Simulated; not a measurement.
Surface: alpha-Al2O3(0001), fully hydroxylated, (sqrt3 x sqrt3)R30 cell, 3 oxygen layers, lowest OH layer fixed; cell 8.3 x 8.3 Å at 120°; about 4 Å thick over its heavy atoms, 18 atoms held. All values below come from PBE-D3(BJ) (plane waves to 420 eV, PAW). Sampling: 1x1x1 k points. The slab states were run without spin polarisation. No spin-orbit coupling. A thicker slab, a larger cell or a denser mesh can move such energies by a tenth of an eV or more. All energies are electronic energies at 0 K, without vibrations. Relaxed states are local minima reached from one prepared geometry each.

End state of this step: the surface fragment of TMI exchanges a second ligand with a neighbouring O-H group. Atoms near the product:

| atom | x (Å) | y (Å) | z (Å) |
|---|---|---|---|
| O(0) | 0.811 | 1.203 | 6.240 |
| O(1) | -1.815 | 2.792 | 6.308 |
| O(2) | 3.079 | 2.870 | 6.208 |
| O(4) | 0.896 | 4.162 | 6.123 |
| O(5) | -1.538 | 0.118 | 6.252 |
| O(6) | -1.537 | 5.357 | 6.271 |
| H(48) | 1.090 | 0.607 | 6.952 |
| H(49) | -0.081 | 2.693 | 8.118 |
| H(52) | 1.260 | 4.246 | 7.010 |
| H(53) | -1.118 | 0.671 | 6.932 |
| H(54) | -1.327 | 4.655 | 6.909 |
| In(a0) | -3.382 | 2.952 | 7.650 |
| C(a5) | -3.857 | 2.659 | 9.709 |
| H(a6) | -4.436 | 3.511 | 10.080 |
| H(a7) | -4.450 | 1.743 | 9.796 |
| H(a8) | -2.935 | 2.558 | 10.291 |
| C(a9) | 0.248 | 2.777 | 9.162 |
| H(a10) | 1.344 | 2.790 | 9.185 |
| H(a11) | -0.139 | 3.698 | 9.618 |
| H(a12) | -0.113 | 1.916 | 9.741 |

**Question.** What energy does it take to move CH4 into the gas, one a cell, with the surface relaxed behind it, and what are its closest contacts before it leaves?

**Answer.** 0.27 eV. Its closest contact to the surface is H(49) to H(52) at 2.33 Å; no covalent or hydrogen bond holds it, so it is physisorbed.

Here TMI is trimethylindium.
